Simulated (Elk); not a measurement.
Elk run on CsCo₂As₂ (I4/mmm, 5 atoms in the cell): self-consistent single point

Level of theory: PBEsol, all-electron FP-LAPW, Elk's shipped species files, APW+lo basis with extra local orbitals run with Elk.

Input:

```
tasks
  0

xctype
  22

rgkmax
  8.0

gmaxvr
  14.0

nxlo
  2

lorbcnd
  .true.

rmtscf
  0.85

lmaxi
  2

stype
  0

swidth
  0.00499791

scale
  1.889726125

avec
   -1.9005470000    1.9005470000    7.5396030000
    1.9005470000   -1.9005470000    7.5396030000
    1.9005470000    1.9005470000   -7.5396030000

sppath
  'species/'

atoms
  3   : nspecies
  'Cs.in'   : spfname
  1   : natoms; atposl, bfcmt below
  0.0000000000  0.0000000000  0.0000000000    0.0 0.0 0.0
  'Co.in'   : spfname
  2   : natoms; atposl, bfcmt below
  0.7500000000  0.2500000000  0.5000000000    0.0 0.0 0.0
  0.2500000000  0.7500000000  0.5000000000    0.0 0.0 0.0
  'As.in'   : spfname
  2   : natoms; atposl, bfcmt below
  0.3360100000  0.3360100000  0.0000000000    0.0 0.0 0.0
  0.6639900000  0.6639900000  0.0000000000    0.0 0.0 0.0

ngridk
  6 6 6
```

The program printed (abridged):

```
│ Elk code version 10.2.4 │

All units are atomic (Hartree, Bohr, etc.)

│ Ground-state run starting from atomic densities │

Lattice vectors :
  -3.591513318       3.591513318       14.24778476
   3.591513318      -3.591513318       14.24778476
   3.591513318       3.591513318      -14.24778476

Unit cell volume      :    735.1268738
Brillouin zone volume :   0.3374250382

Muffin-tin inner radius fraction :   0.1000000000E-01

Nuclei treated as point charges

Species :    1 (Cs)
 parameters loaded from : Cs.in
 name : caesium
 nuclear charge    :   -55.00000000
 electronic charge :    55.00000000
 atomic mass :    242271.8144
 muffin-tin radius :    2.380000000
 number of radial points in muffin-tin :    697
 atomic positions (lattice), magnetic fields (Cartesian) :
   1 :   0.00000000  0.00000000  0.00000000    0.00000000  0.00000000  0.00000000

Species :    2 (Co)
 parameters loaded from : Co.in
 name : cobalt
 nuclear charge    :   -27.00000000
 electronic charge :    27.00000000
 atomic mass :    107428.6517
 muffin-tin radius :    2.040000000
 number of radial points in muffin-tin :    497
 atomic positions (lattice), magnetic fields (Cartesian) :
   1 :  -0.25000000  0.25000000  0.50000000    0.00000000  0.00000000  0.00000000
   2 :   0.25000000 -0.25000000  0.50000000    0.00000000  0.00000000  0.00000000

Species :    3 (As)
 parameters loaded from : As.in
 name : arsenic
 nuclear charge    :   -33.00000000
 electronic charge :    33.00000000
 atomic mass :    136573.7219
 muffin-tin radius :    2.040000000
 number of radial points in muffin-tin :    497
 atomic positions (lattice), magnetic fields (Cartesian) :
   1 :   0.33601000  0.33601000  0.00000000    0.00000000  0.00000000  0.00000000
   2 :  -0.33601000 -0.33601000  0.00000000    0.00000000  0.00000000  0.00000000

Total number of atoms per unit cell :    5

Spin treatment :
 spin-unpolarised

Number of Bravais lattice symmetries :   16
   [... lines left out ...]
Maximum |G| for potential and density :    14.00000000
 potential will be trimmed for |G| > 2 gkmax
Constant for pseudocharge density :    8
Radial integration step length :    4

G-vector grid sizes :     70    70    70
Number of G-vectors :    34043

Maximum angular momentum used for
 APW functions                      :    8
 outer part of muffin-tin           :    6
 inner part of muffin-tin           :    2

Total nuclear charge    :   -175.0000000
Total core charge       :    96.00000000
Total valence charge    :    79.00000000
Total excess charge     :    0.000000000
Total electronic charge :    175.0000000

Effective Wigner radius, rₛ :    1.000948840

Number of empty states         :   20
Total number of valence states :   60
Total number of core states    :   96

Conduction state local-orbitals added automatically
Total number of local-orbitals :  407

Exchange-correlation functional :     22     0     0
 PBEsol, Phys. Rev. Lett. 100, 136406 (2008)
 gradient requirement :    1
 generalised gradient approximation (GGA)

Smearing type :    0
 Gaussian
Smearing width :   0.4997910000E-02
Effective electronic temperature (K) :    1578.215154

Mixing type :    3
 Broyden mixing, J. Phys. A: Math. Gen. 17, L317 (1984)

Kohn-Sham potential initialised from atomic data
│ Self-consistent loop started │
│ Loop number : 1 │
 total energy                :     -15135.0601789
│ Loop number : 2 │
 total energy                :     -15131.7219578
RMS change in Kohn-Sham potential (target) :   0.3636925415     (  0.1000000000E-05)
Absolute change in total energy (target)   :    3.338221145     (  0.1000000000E-03)
│ Loop number : 3 │
 total energy                :     -15129.2456976
RMS change in Kohn-Sham potential (target) :   0.3354459680     (  0.1000000000E-05)
Absolute change in total energy (target)   :    3.310815490     (  0.1000000000E-03)
│ Loop number : 4 │
 total energy                :     -15120.3437641
RMS change in Kohn-Sham potential (target) :   0.2564574645     (  0.1000000000E-05)
Absolute change in total energy (target)   :    9.729637372     (  0.1000000000E-03)
│ Loop number : 5 │
 total energy                :     -15102.9860359
RMS change in Kohn-Sham potential (target) :   0.1045323285     (  0.1000000000E-05)
Absolute change in total energy (target)   :    19.79013754     (  0.1000000000E-03)
   [... lines left out ...]
Absolute change in total energy (target)   :   0.6949251729E-03 (  0.1000000000E-03)
│ Loop number : 15 │
 total energy                :     -15090.9690584
RMS change in Kohn-Sham potential (target) :   0.2705871269E-05 (  0.1000000000E-05)
Absolute change in total energy (target)   :   0.3694370735E-03 (  0.1000000000E-03)
│ Loop number : 16 │
 total energy                :     -15090.9689228
RMS change in Kohn-Sham potential (target) :   0.6584463307E-06 (  0.1000000000E-05)
Absolute change in total energy (target)   :   0.2279479813E-03 (  0.1000000000E-03)
│ Loop number : 17 │
 total energy                :     -15090.9688658
RMS change in Kohn-Sham potential (target) :   0.9381670627E-07 (  0.1000000000E-05)
Absolute change in total energy (target)   :   0.1139626111E-03 (  0.1000000000E-03)
│ Loop number : 18 │
 total energy                :     -15090.9688720
RMS change in Kohn-Sham potential (target) :   0.4374245411E-07 (  0.1000000000E-05)
Absolute change in total energy (target)   :   0.2225867684E-04 (  0.1000000000E-03)
Convergence targets achieved

│ Loop number : 19 │

Energies :
 Fermi                       :     0.275014387896
 sum of eigenvalues          :     -8985.86261322
 electron kinetic            :      15736.4752200
 core electron kinetic       :      14863.8749929
 Coulomb                     :     -30356.1802717
 Coulomb potential           :     -24103.8467984
 nuclear-nuclear             :     -1397.62806439
 electron-nuclear            :     -33813.2576162
 Hartree                     :      4854.70540887
 Madelung                    :     -18304.2568725
 xc potential                :     -618.491034775
 exchange                    :     -461.362522512
 correlation                 :     -9.90129955111
 total energy                :     -15090.9688738

Density of states at Fermi energy :    42.70717355
 (states/Hartree/unit cell)

Estimated indirect band gap :   0.4923752668E-02
 from k-point     12 to k-point     13
Estimated direct band gap   :   0.5978892314E-02
 at k-point     12

Charges :
 core                        :    96.00000000
 valence                     :    79.00000000
 interstitial                :    11.14884793
 muffin-tins (core leakage)
  species :    1 (Cs)
   atom    1                 :    51.96824476     (  0.2034691071E-03)
  species :    2 (Co)
   atom    1                 :    25.43231741     (  0.3068867073E-02)
   atom    2                 :    25.43231741     (  0.3068867073E-02)
  species :    3 (As)
   atom    1                 :    30.50913624     (  0.1288945187E-02)
   atom    2                 :    30.50913624     (  0.1288945187E-02)
 total in muffin-tins        :    163.8511521
 total calculated charge     :    174.9784073
 total charge                :    175.0000000
 error                       :   0.2159269361E-01

│ Self-consistent loop stopped │
```

The run converged in 19 iterations. The count includes the last loop, which Elk runs after its targets are met.

The starting cell comes from a database of computed structures (which also holds hypothetical and non-ambient phases and stackings), without a prior relaxation at this level. Its lattice was rescaled by a random factor within 2.5 % of one. Spin polarisation is off, so a magnetic state, if there is one, cannot be reached. Values depend on the basis (sphere radii, cutoffs, local orbitals), which need not be converged. The log's line on a gap gives a spacing of levels on this mesh, which the program prints for metals too.

Cost on one core of a shared machine: roughly 4 min.
